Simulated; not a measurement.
A periodic cell of AlN (zinc blende, the less common polytype) whose third vector is tilted, so that it holds one planar fault; atoms relaxed along the normal.

```yaml
crystal:
  lattice:
    - [3.11346, 0.00000, 0.00000]
    - [0.00000, 3.11346, 0.00000]
    - [2.85401, 0.00000, 17.61239]
  atoms:
    - { symbol: Al, position: [0.11193, 0.00000, 0.96880] }
    - { symbol: N, position: [0.97148, 0.50000, 0.03111] }
    - { symbol: Al, position: [0.41374, 0.50000, 0.09410] }
    - { symbol: N, position: [0.35652, 0.00000, 0.15652] }
    - { symbol: Al, position: [0.79926, 0.00000, 0.21899] }
    - { symbol: N, position: [0.74204, 0.50000, 0.28141] }
    - { symbol: Al, position: [0.18476, 0.50000, 0.34389] }
    - { symbol: N, position: [0.12755, 0.00000, 0.40631] }
    - { symbol: Al, position: [0.57027, 0.00000, 0.46880] }
    - { symbol: N, position: [0.51305, 0.50000, 0.53121] }
    - { symbol: Al, position: [0.95577, 0.50000, 0.59370] }
    - { symbol: N, position: [0.89856, 0.00000, 0.65612] }
    - { symbol: Al, position: [0.34128, 0.00000, 0.71860] }
    - { symbol: N, position: [0.28407, 0.50000, 0.78102] }
    - { symbol: Al, position: [0.72679, 0.50000, 0.84350] }
    - { symbol: N, position: [0.66957, 0.00000, 0.90593] }
```

k-points: Γ-centred 8×8×2 mesh; occupations: Fermi-Dirac, 0.050 eV; spin polarisation not allowed. Scalar-relativistic, no spin-orbit coupling.

By how much is the crystal slipped, and what fault energy does PBE give against the unslipped cell?

On the {100} plane the upper crystal moved by 11/12 of 1/2<110>, a shift of (2.85, 0.00) Å; the fault energy is 277 mJ/m² at the held height of the stack.
